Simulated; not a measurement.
## Point defect O interstitial in hcp Os

Method: PBE, PAW (plane waves to 420 eV). Cell and caveats: 48-site cell; 4×4×4 shifted k-points; start: void with 6Os nearest; not converged in cell size; the relaxation kept the symmetry of the starting site; relaxed from one start, so a lower configuration may exist; flagged in the runs: a host that isn't quite at rest in this cell.

Neighbours after relaxation, in Å: of the O atom: Os 2.09, Os 2.09, Os 2.09, Os 2.09, Os 2.10, Os 2.10.

Formation energies E_f are those of the neutral cell. Chemical conditions: host crystal and elements as references (Δμ(O) = 0.00 eV; O taken from its element, since no compound that bounds it was computed at this level; only phases computed here count, gases as isolated molecules at 0 K). Reference phases: O: O2 molecule in a box.

The name describes the start; the neighbours show where the atoms ended.

```tsv
charge	moment (μB)	largest move off a lattice site (Å)	E_f, host crystal and elements as references (eV)
0	not spin-polarised	0.18	3.87
```

Flagged in the runs: a host that isn't quite at rest in this cell.
